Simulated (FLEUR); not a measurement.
FLEUR run on Cu3Au (Pm-3m, 4 atoms in the cell): self-consistent single point.

Method of the run: PBE, all-electron FLAPW (FLEUR), scalar-relativistic valence run with FLEUR.

The change in words: lattice scaled by 0.98. Reference geometry:
```xyz
4
Lattice="3.7939 0.0000 0.0000 0.0000 3.7939 0.0000 0.0000 0.0000 3.7939" Properties=species:S:1:pos:R:3 pbc="T T T"
Cu     0.0000     1.8969     1.8969
Cu     1.8969     0.0000     1.8969
Cu     1.8969     1.8969     0.0000
Au     0.0000     0.0000     0.0000
```

Reference input (self-consistent single point, DFT, PBE, all-electron FLAPW (FLEUR), scalar-relativistic valence): Kmax = 4.2 1/bohr; GmaxXC = 12.6 1/bohr; xcFunctional = pbe; jspins = 1; l_soc = F; mode = gauss; fermiSmearingEnergy = 0.00183747 Htr; mesh (inpgen div1-3) = 9 9 9; inpgen gamma flag = false; Gmax = 12.6 1/bohr; numbands = 0; maxIterBroyd = 15. This run's input differs from it in these lines:

```diff
@@ -3,5 +3,5 @@
 &input film=f /
-3.7938750000 0.0000000000 0.0000000000
-0.0000000000 3.7938750000 0.0000000000
-0.0000000000 0.0000000000 3.7938750000
+3.7179970000 0.0000000000 0.0000000000
+0.0000000000 3.7179970000 0.0000000000
+0.0000000000 0.0000000000 3.7179970000
 1.8897261246
@@ -45,5 +45,5 @@
          <bravaisMatrix>
-            <row-1>    7.1693847009668241     0.0000000000000000     0.0000000000000000</row-1>
-            <row-2>    0.0000000000000000     7.1693847009668241     0.0000000000000000</row-2>
-            <row-3>    0.0000000000000000     0.0000000000000000     7.1693847009668241</row-3>
+            <row-1>    7.0259960620844257     0.0000000000000000     0.0000000000000000</row-1>
+            <row-2>    0.0000000000000000     7.0259960620844257     0.0000000000000000</row-2>
+            <row-3>    0.0000000000000000     0.0000000000000000     7.0259960620844257</row-3>
          </bravaisMatrix>
```

Output (repeated stretches shortened):

```
 Iteration:     1   Distance:      30.05891169 me/bohr^3
 Iteration:     2   Distance:      22.51143226 me/bohr^3
 Iteration:     3   Distance:       9.17697353 me/bohr^3
 Iteration:     4   Distance:       6.37768346 me/bohr^3
 Iteration:     5   Distance:       4.50048517 me/bohr^3
   [... 10 lines left out ...]
 Iteration:    16   Distance:       0.00010523 me/bohr^3
 Iteration:    17   Distance:       0.00005628 me/bohr^3
 Iteration:    18   Distance:       0.00001005 me/bohr^3
 Iteration:    19   Distance:       0.00000301 me/bohr^3
 Run finished successfully
 Stop message:
   Structural relaxation: Done

[file out, last iteration]
             iter=     20
[...]
          total density-effective poten   -4.1484880826E+04
          total charge density-energy d   -5.6852044597E+02
 Updated energy parameters for spin:           1
[...]
 fermi energy and band-weighting factors:

[...]
FERMIE:
          first approx. to ef    (T=0)  :   0.375642 htr   (energy of the highest occ. eigenvalue)
          number of occ. states  (T=0)  :        873
          first approx. to seigv (T=0)  :   0.335151 htr
          sum of weights of occ. states :  25.028807
          sum of semicore charge        :   0.000000 e
          fermi energy=   0.37395 har   work function= -10.17570 ev
          number of valence electrons=  50.00000
     band-weighting factor for spin=    1
   [... lines left out ...]
          total moment                 =     0.00000
 Direct bandgap for spin            1 :    1.2125626358778618E-002  Htr
 ---->    free energy=                    -24013.0487180363 htr
   [... lines left out ...]
      extrapolation for T->0
 ---->    total electron energy=          -24013.0487180363 htr
 ***** TOTAL FORCES ON ATOMS *****
 TOTAL FORCE FOR ATOM TYPE=  1  X=  0.000   Y=  3.513   Z=  3.513
                       FX_TOT= 0.000000 FY_TOT= 0.000000 FZ_TOT= 0.000000
 TOTAL FORCE FOR ATOM TYPE=  2  X=  0.000   Y=  0.000   Z=  0.000
                       FX_TOT= 0.000000 FY_TOT= 0.000000 FZ_TOT= 0.000000
 Structural relaxation: Done
```

The run converged in 19 iterations. FLEUR gives forces in its relaxation mode, with a further iteration, so its stop message speaks of a relaxation. 

The starting cell has typed, rounded lattice constants, without a prior relaxation at this level. Its lattice was rescaled by a random factor within 2.5 % of one. For this run, on top of that: lattice scaled by 0.98. Spin-orbit coupling is off. Spin polarisation is off. Values depend on the basis (sphere radii, cutoffs, local orbitals), which need not be converged. The log's line on a gap gives a spacing of levels on this mesh, which the program prints for metals too. Its work function is only the Fermi energy with the sign changed, since a bulk cell has no vacuum level. In the mode gauss the program sets the entropy term to zero, so what it calls the free energy is the internal energy.

These are the values that this program gave, and no reference: the default basis lacks the next d shell.

Cost on one core of a shared machine: roughly 3 min.
